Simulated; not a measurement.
What biaxial strain −3.26 %, plane normal [001], relaxed out of plane does to SiC

The reference is SiC in the wurtzite structure (space group P6_3mc, No. 186; a = 3.0919 Å, c = 5.0742 Å). Axes: x lies along a and z along c of the hexagonal cell.

Modification: biaxial strain −3.26 %, plane normal [001], relaxed out of plane (Cartesian); in-plane vectors clamped, the third vector and the atoms free.

All numbers come from Kohn–Sham DFT with the PBE functional, run with PAW and 420 eV plane waves, no spin-orbit coupling, earlier PAW set. Γ-centred 12×12×7 mesh, Fermi–Dirac width 0.05 eV.

The volume per atom decreases by 0.607 Å³ (10.50 Å³ → 9.90 Å³) and the space group stays P6_3mc (No. 186). The shortest interatomic distance decreases by 0.045 Å to 1.848 Å and the pressure (mean of the normal stresses, compression positive) goes from zero to 14.53 GPa. The band gap decreases by 0.46 eV, from 2.31 eV to 1.85 eV and the gap character remains indirect, Γ → K. The smallest direct gap goes up by 0.41 eV to 4.36 eV and the width of the top valence band increases by 0.43 eV to 4.28 eV. The electron mass (principal values) changes from 0.27, 0.44, 0.44 mₑ (at K) to 0.27, 0.42, 0.42 mₑ (at K) and the valence-band top at Γ (three highest levels, from the VBM) goes from 0.00, 0.00, -0.11 eV to 0.00, 0.00, -0.57 eV. The out-of-plane strain comes out as +0.68 % and the ratio −ε⊥/ε∥ amounts to 0.21. The mean in-plane stress (compression positive) comes out as +21.8 GPa.

Final structure (turned so that z lies along the plane normal):

```xyz
4
Lattice="2.9911 0.0000 0.0000 1.4956 2.5904 0.0000 0.0000 0.0000 5.1085" Properties=species:S:1:pos:R:3 pbc="T T T"
Si     2.9911     1.7269    -0.0095
Si     1.4956     0.8635     2.5447
C      2.9911     1.7269     3.2034
C      1.4956     0.8635     0.6491
```

Masses are band curvatures over ±0.01 Å⁻¹ around the edge. Whether these cells are dynamically stable was not tested.
